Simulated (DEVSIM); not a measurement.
Structure: isotype n-n heterojunction Al0.3Ga0.7N/GaN, at 300 K.

```csv
layer (left to right),material,thickness (μm),Nd (cm⁻³),τn (s),τp (s)
1,Al0.3Ga0.7N,0.210,2.7e16,1.8e-9,1.8e-10
2,GaN,0.180,3.4e16,1.8e-9,1.8e-9
```

Left contact: ohmic. Right contact: ohmic. Voltage is applied to the left contact. Recombination: SRH at mid-gap, radiative. Mobility is μmin + (μ − μmin)/(1 + (N/Nref)^α).

This is a model device: material constants are rounded textbook-type values typed into the input, and sizes, dopings and lifetimes were drawn at random. Values at 300 K.

| parameter | Al0.3Ga0.7N | GaN |
|---|---|---|
| gap (eV) | 4.021 | 3.43 |
| affinity (eV) | 3.686 | 4.1 |
| permittivity | 9.32 | 9.5 |
| Nc (cm⁻³) | 2.3e18 | 2.3e18 |
| Nv (cm⁻³) | 4.6e19 | 4.6e19 |
| μn (cm²/Vs) | 444 | 1200 |
| μp (cm²/Vs) | 30 | 100 |
| μn,min | 55 | 55 |
| μp,min | 3 | 3 |
| Nref,n | 2e17 | 2e17 |
| Nref,p | 3e17 | 3e17 |
| αn | 1 | 1 |
| αp | 2 | 2 |
| B (cm³/s) | 1e-11 | 1e-11 |

Simulated with DEVSIM: 1D drift-diffusion, Boltzmann statistics, complete ionisation; no tunnelling, impact ionisation, image-force lowering or self-heating. Band offsets follow the typed affinities; no thermionic-emission limit at abrupt steps, no polarisation charge.

Task: Tabulate band edges, carrier densities and field at 1.15 V on the left contact.

Result: Energies count from the Fermi level of the right contact; mesh points crowd at the junctions.

```json
[
 {"x (μm)": "0.000", "Ec (eV)": "-1.035", "Ev (eV)": "-5.056", "n (cm⁻³)": "2.7e16", "p (cm⁻³)": "< 1e2", "field (V/cm)": "20000"},
 {"x (μm)": "0.003650", "Ec (eV)": "-1.028", "Ev (eV)": "-5.049", "n (cm⁻³)": "2.0e16", "p (cm⁻³)": "< 1e2", "field (V/cm)": "20000"},
 {"x (μm)": "0.009373", "Ec (eV)": "-1.016", "Ev (eV)": "-5.037", "n (cm⁻³)": "1.3e16", "p (cm⁻³)": "< 1e2", "field (V/cm)": "22000"},
 {"x (μm)": "0.01981", "Ec (eV)": "-0.991", "Ev (eV)": "-5.012", "n (cm⁻³)": "5.0e15", "p (cm⁻³)": "< 1e2", "field (V/cm)": "25000"},
 {"x (μm)": "0.04503", "Ec (eV)": "-0.912", "Ev (eV)": "-4.933", "n (cm⁻³)": "2.4e14", "p (cm⁻³)": "< 1e2", "field (V/cm)": "38000"},
 {"x (μm)": "0.07800", "Ec (eV)": "-0.760", "Ev (eV)": "-4.781", "n (cm⁻³)": "1.1e12", "p (cm⁻³)": "< 1e2", "field (V/cm)": "55000"},
 {"x (μm)": "0.1279", "Ec (eV)": "-0.420", "Ev (eV)": "-4.441", "n (cm⁻³)": "2.9e11", "p (cm⁻³)": "< 1e2", "field (V/cm)": "81000"},
 {"x (μm)": "0.1718", "Ec (eV)": "-0.014", "Ev (eV)": "-4.035", "n (cm⁻³)": "2.2e11", "p (cm⁻³)": "< 1e2", "field (V/cm)": "100000"},
 {"x (μm)": "0.1900", "Ec (eV)": "0.184", "Ev (eV)": "-3.837", "n (cm⁻³)": "2.0e11", "p (cm⁻³)": "< 1e2", "field (V/cm)": "110000"},
 {"x (μm)": "0.1999", "Ec (eV)": "0.300", "Ev (eV)": "-3.721", "n (cm⁻³)": "2.0e11", "p (cm⁻³)": "< 1e2", "field (V/cm)": "120000"},
 {"x (μm)": "0.2063", "Ec (eV)": "0.377", "Ev (eV)": "-3.644", "n (cm⁻³)": "1.9e11", "p (cm⁻³)": "< 1e2", "field (V/cm)": "120000"},
 {"x (μm)": "0.2106", "Ec (eV)": "0.016", "Ev (eV)": "-3.414", "n (cm⁻³)": "1.3e18", "p (cm⁻³)": "< 1e2", "field (V/cm)": "100000"},
 {"x (μm)": "0.2143", "Ec (eV)": "0.043", "Ev (eV)": "-3.386", "n (cm⁻³)": "4.3e17", "p (cm⁻³)": "< 1e2", "field (V/cm)": "55000"},
 {"x (μm)": "0.2211", "Ec (eV)": "0.069", "Ev (eV)": "-3.361", "n (cm⁻³)": "1.6e17", "p (cm⁻³)": "< 1e2", "field (V/cm)": "27000"},
 {"x (μm)": "0.2373", "Ec (eV)": "0.094", "Ev (eV)": "-3.336", "n (cm⁻³)": "6.1e16", "p (cm⁻³)": "< 1e2", "field (V/cm)": "8400"},
 {"x (μm)": "0.2606", "Ec (eV)": "0.105", "Ev (eV)": "-3.325", "n (cm⁻³)": "4.0e16", "p (cm⁻³)": "< 1e2", "field (V/cm)": "2300"},
 {"x (μm)": "0.2968", "Ec (eV)": "0.108", "Ev (eV)": "-3.322", "n (cm⁻³)": "3.5e16", "p (cm⁻³)": "< 1e2", "field (V/cm)": "350"},
 {"x (μm)": "0.3375", "Ec (eV)": "0.109", "Ev (eV)": "-3.321", "n (cm⁻³)": "3.4e16", "p (cm⁻³)": "< 1e2", "field (V/cm)": "46"},
 {"x (μm)": "0.3663", "Ec (eV)": "0.109", "Ev (eV)": "-3.321", "n (cm⁻³)": "3.4e16", "p (cm⁻³)": "< 1e2", "field (V/cm)": "12"},
 {"x (μm)": "0.3777", "Ec (eV)": "0.109", "Ev (eV)": "-3.321", "n (cm⁻³)": "3.4e16", "p (cm⁻³)": "< 1e2", "field (V/cm)": "≈ 0"},
 {"x (μm)": "0.3850", "Ec (eV)": "0.109", "Ev (eV)": "-3.321", "n (cm⁻³)": "3.4e16", "p (cm⁻³)": "< 1e2", "field (V/cm)": "≈ 0"},
 {"x (μm)": "0.3900", "Ec (eV)": "0.109", "Ev (eV)": "-3.321", "n (cm⁻³)": "3.4e16", "p (cm⁻³)": "< 1e2", "field (V/cm)": "≈ 0"}
]
```
